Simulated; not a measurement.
This input is the reference run, AlCr2C (space group P6_3/mmc, No. 194; non-magnetic), computed with Kohn–Sham DFT with the PBE functional, run with PAW and 420 eV plane waves, no SOC:

Input:
```yaml
crystal:
  lattice:
    - [2.840331208, 0, 0]
    - [-1.420165604, 2.4597989813, 0]
    - [0, 0, 12.704767686]
  atoms:
    - { symbol: Al, position: [0.3333333333, 0.6666666667, 0.75] }
    - { symbol: Al, position: [0.6666666667, 0.3333333333, 0.25] }
    - { symbol: Cr, position: [0.3333333333, 0.6666666667, 0.084281472] }
    - { symbol: Cr, position: [0.6666666667, 0.3333333333, 0.584281472] }
    - { symbol: Cr, position: [0.6666666667, 0.3333333333, 0.915718528] }
    - { symbol: Cr, position: [0.3333333333, 0.6666666667, 0.415718528] }
    - { symbol: C, position: [0, 0, 0] }
    - { symbol: C, position: [0, 0, 0.5] }
basis: { ecutwfc: 420, ecutrho_ratio: 4, xc_grid: 2, fft_grid_basis: typed }
kpoints: { mp_grid: { grid: [19, 19, 4] } }
hamiltonian:
  xc: pbe
  dispersion: none
  pseudopotentials: { kind: paw }
scf: { occupations: { method: fermi_dirac, width: 0.05 }, convergence: { dr2_threshold: 0.0000000008 } }
output: { forces: true, stress: true }
```

### Question
Write the input for this change: a pure shear with ε_xz = ε_zx = -0.0098; the atoms relax in the strained cell.

### Answer
Input:
```yaml
crystal:
  lattice:
    - [2.840331208, 0, -0.0278352458]
    - [-1.420165604, 2.4597989813, 0.0139176229]
    - [-0.1245067233, 0, 12.704767686]
  atoms:
    - { symbol: Al, position: [0.3333333333, 0.6666666667, 0.75] }
    - { symbol: Al, position: [0.6666666667, 0.3333333333, 0.25] }
    - { symbol: Cr, position: [0.3333333333, 0.6666666667, 0.084281472] }
    - { symbol: Cr, position: [0.6666666667, 0.3333333333, 0.584281472] }
    - { symbol: Cr, position: [0.6666666667, 0.3333333333, 0.915718528] }
    - { symbol: Cr, position: [0.3333333333, 0.6666666667, 0.415718528] }
    - { symbol: C, position: [0, 0, 0] }
    - { symbol: C, position: [0, 0, 0.5] }
basis: { ecutwfc: 420, ecutrho_ratio: 4, xc_grid: 2, fft_grid_basis: typed }
kpoints: { mp_grid: { grid: [19, 19, 4] } }
hamiltonian:
  xc: pbe
  dispersion: none
  pseudopotentials: { kind: paw }
scf: { occupations: { method: fermi_dirac, width: 0.05 }, convergence: { dr2_threshold: 0.0000000008 } }
relax: { f_tol: 0.005, max_steps: 50 }
output: { forces: true, stress: true }
checkpoint: { write: state.ck, write_every: 1000 }
```
This is the input that was run.

Whether these cells are dynamically stable was not tested. Seeded moments were not kept for the base. The final runs are not spin-polarised.
